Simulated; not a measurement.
```yaml
crystal:
  lattice:
    - [3.58449, 0.00000, 0.00000]
    - [-1.79224, 3.10426, 0.00000]
    - [0.00000, 0.00000, 35.03097]
  atoms:
    - { symbol: Y, position: [0.00000, 0.00000, 0.00000] }
    - { symbol: Y, position: [0.33333, 0.66667, 0.08273] }
    - { symbol: Y, position: [0.66667, 0.33333, 0.16650] }
    - { symbol: Y, position: [0.00000, 0.00000, 0.25000] }
    - { symbol: Y, position: [0.33333, 0.66667, 0.33350] }
    - { symbol: Y, position: [0.66667, 0.33333, 0.41727] }
    - { symbol: Y, position: [0.00000, 0.00000, 0.50000] }
    - { symbol: Y, position: [0.66667, 0.33333, 0.58273] }
    - { symbol: Y, position: [0.33333, 0.66667, 0.66650] }
    - { symbol: Y, position: [0.00000, 0.00000, 0.75000] }
    - { symbol: Y, position: [0.66667, 0.33333, 0.83350] }
    - { symbol: Y, position: [0.33333, 0.66667, 0.91727] }
```

Calculation: PBE (plane waves to 420 eV, PAW). Spin–orbit coupling is left out. Its k-point mesh 27×27×4, Fermi–Dirac width 0.1 eV.

Q: This stack holds a planar fault. Which, and at what energy?

A: 2 × twin boundary in 3C of Y (in a parent form that need not be the stable one), layers hccccchccccc; about -55 mJ/m² each.
